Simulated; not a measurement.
## bcc Nb (0 0 1) on zinc-blende InSb (0 0 1) (film strained to the substrate, started from cuts of the bulks and a machine-learned relaxation; slabs In4Sb4 and Nb12, which can lie off the formulas)

A periodic stack without vacuum, bcc Nb (0 0 1) on zinc-blende InSb (0 0 1) (film strained to the substrate, started from cuts of the bulks and a machine-learned relaxation; slabs In4Sb4 and Nb12, which can lie off the formulas): substrate slab In4Sb4, film Nb12, surface cells [[1, 0], [1, 1]] and [[-1, 1], [-1, -1]], film strained by +0.2 and +0.2 %, outermost planes Sb/In and Nb/Nb as cut, which need not be the usual terminations and can put a slab off its formula.

The start was prepared with a machine-learned potential, and the result is one local minimum, with the in-plane cell held and forces under 0.04 eV/Å; the film can end far from its bulk form.

Calculation: PBE (plane waves to 420 eV, PAW). Spin–orbit coupling is left out; the runs are not spin-polarised. Its k-point mesh 7×7×1, Fermi–Dirac width 0.05 eV.

* **interface area**: 22.0 Å²
* **period**: 21.98 Å
* **heights between the nearest atoms of the two slabs at the two interfaces**: 1.69 and 1.67 Å
* **In–Nb contacts across the interfaces within 1.22 times the sum of covalent radii**: 10, mean 3.17 Å
* **Nb–Sb contacts across the interfaces within 1.22 times the sum of covalent radii**: 10, mean 2.96 Å

```xyz
20
Lattice="4.6929 0.0020 -0.0799 0.0033 4.6806 0.3608 1.1325 2.9732 22.2560" Properties=species:S:1:pos:R:3 pbc="T T T"
In     4.6093     5.1509     5.5605
In     0.4123     3.1217     1.5257
In     3.6114     7.0223    11.7845
In     2.7733     2.5531     8.7159
Sb     3.8073     2.9211     3.9569
Sb     2.6643     5.4907     1.3250
Sb     5.9223     4.6624    11.8231
Sb     2.2533     5.0125     7.3618
Nb     3.6237     6.7506    15.2781
Nb     1.2724     4.4092    15.1256
Nb     3.5933     4.5318    13.5566
Nb     1.2541     2.1895    13.4084
Nb     3.6852     6.4947    18.5887
Nb     1.3335     4.1521    18.4417
Nb     3.6471     4.2866    16.6908
Nb     1.3044     6.6246    16.9079
Nb     3.7688     6.2537    21.7156
Nb     1.3959     3.9106    21.5945
Nb     3.7108     4.0307    20.0074
Nb     1.3719     6.3699    20.2138
```
